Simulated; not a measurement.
How the lattice parameter a of rock-salt TaN (model structure) moves with the method

No measured value is used here.

```json
[
 {"level (code)": "LDA", "value (Å)": "4.349"},
 {"level (code)": "PBE", "value (Å)": "4.417"},
 {"level (code)": "PBEsol", "value (Å)": "4.376"},
 {"level (code)": "PBE-D3(BJ)", "value (Å)": "?"},
 {"level (code)": "PBE-D4", "value (Å)": "4.395"},
 {"level (code)": "r²SCAN", "value (Å)": "4.397"},
 {"level (code)": "HSE06", "value (Å)": "?"}
]
```

Q: Complete the blanks.

A: 
- PBE-D3(BJ), value (Å): 4.385
- HSE06, value (Å): 4.380

Density-functional levels without +SOC have no spin–orbit coupling. HSE06: hybrids on metals are sensitive to the k mesh and can open a false gap. K meshes differ between the levels. The program's density-functional and Hartree–Fock values are scalar-relativistic unless marked +SOC, with PAW data made under PBE.

A model structure was made by putting elements into a prototype or built by hand; it is no filed structure, need not be a known phase, and can be a saddle point held by its symmetry.
